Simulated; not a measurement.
Start from ZrSe2 in the CdI2 type structure (space group P-3m1, No. 164; a = 3.7351 Å, c = 6.0315 Å; layered, stacked along the Cartesian z axis). Axes: x lies along a and z along c of the hexagonal cell.

Level of theory: Kohn–Sham DFT with the PBE-D3(BJ) functional, run with PAW and 420 eV plane waves, without spin-orbit coupling.

For the base:

Shortest interatomic distance: 2.684 Å

The change: uniaxial strain ε_xx = −1.00 %, all other strain components held at zero, atoms relaxed at fixed cell.

Task: What happens to the energy relative to the base?

Result: The energy increases by 0.9 meV/atom.

Task: What does the calculation give for the shortest interatomic distance after the change?

Result: The shortest interatomic distance falls by 0.006 Å (2.684 Å → 2.678 Å).

No phonon test of stability was made. The final runs are not spin-polarised. Gaps under 0.05 eV, about the width of the smearing, are given as zero.
